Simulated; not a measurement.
Base system: IrO₂ in the rutile structure (space group P4_2/mnm, No. 136).

```
CELL_PARAMETERS angstrom
      4.48769     0.00000     0.00000
      0.00000     4.48769     0.00000
      0.00000     0.00000     3.16146
ATOMIC_POSITIONS crystal
  Ir 0.00000 0.00000 0.00000
  Ir 0.50000 0.50000 0.50000
  O  0.30859 0.30859 0.00000
  O  0.80859 0.19141 0.50000
  O  0.19141 0.80859 0.50000
  O  0.69141 0.69141 0.00000
```

Cartesian axes are those of the cell as printed.

Calculations: r2SCAN (plane waves to 500 eV, PAW, scalar-relativistic without spin-orbit coupling).

Base values:

The pressure is 0.0 GPa.

It is then changed as follows: the symmetric strain tensor [-0.0025 0.0092 -0.0122; 0.0092 0.0069 -0.0037; -0.0122 -0.0037 0.0063], atoms relaxed at fixed cell.

Problem. Estimate the effect on the pressure, largest internal atomic displacement and energy relative to the base.

Solution. The pressure (mean of the normal stresses, compression positive) goes from zero to -3.3 GPa; the largest internal atomic displacement comes out as 0.018 Å; the energy rises by 6.4 meV/atom.

Without a gap, meshes like the base's 11×11×15 leave anisotropic stresses uncertain by several tenths of a GPa, and small strain energies with them. Whether these cells are dynamically stable was not tested. No Hubbard U is applied, and correlation can decide whether such a compound is a metal. All final runs are without spin polarisation.

The program is a code for electronic structure.
